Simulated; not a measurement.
Start from SiC in the wurtzite structure (space group P6_3mc, No. 186; a = 3.0759 Å, c = 5.0477 Å). Axes: x lies along a and z along c of the hexagonal cell.

The change: compressive biaxial strain of 4.09 % in the plane normal to [001], as in epitaxy on a mismatched substrate; the out-of-plane cell vector and the atoms relax.

Levels (PAW): PBEsol (420 eV, without spin-orbit coupling); r2SCAN (500 eV, no spin-orbit coupling); HSE06 (420 eV, no SOC).

At the geometry relaxed with PBEsol, these levels gave the following band gaps, in shuffled order: (a) 2.55 eV, (b) 1.50 eV, (c) 2.03 eV.

Task: Match each gap to its level.

Result: (a) HSE06; (b) PBEsol; (c) r2SCAN.

Single points use the geometry relaxed with PBEsol. HSE06 was sampled on its mesh, a few special points and the semilocal edge points, so its gap is an upper bound. No phonon test of stability was made.
